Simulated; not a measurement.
Consider a (0001) superlattice of 9 layers of ZnSe and 7 of CdSe (both in the wurtzite type), in-plane lattice that of ZnSe; the cell holds Zn9Se16Cd7 (ZnSe held in this type, which need not be the stable form). Offsets are the edge of CdSe less that of ZnSe.

Values marked by level come from PBE (plane waves to 420 eV, PAW); HSE06 (plane waves to 420 eV, PAW). Geometries and values that name no level are of the first. No spin–orbit coupling; PBE gaps are too small against experiment. Its k-point mesh 9×9×1, Fermi–Dirac width 0.01 eV. HSE06 ran on meshes of its own (6×6×3); its edges and gaps are taken over the mesh and over extra points off it, mostly where PBE has its edges.

Problem. Predict its period, gap and band alignment.

Solution. The period comes out as 56.58 Å and the in-plane lattice vector is 4.048 Å. The strain of bulk CdSe held on this lattice, in plane and along the normal comes out as -7.65 %, then +6.50 %. The PBE gap of the superlattice over the mesh and listed points off it comes out as 0.16 eV. Along +[0001] (from a cation to the anion bonded to it straight along the axis), the slope of an electron's mean potential energy in ZnSe is +2.3 MV/cm × e and the slope of the mean potential energy in CdSe is -2.5 MV/cm × e. The valence offset, CdSe less ZnSe (PBE) comes out as +0.42 eV. The valence offset, CdSe less ZnSe (HSE06 edges on the PBE line-up) is +0.49 eV.
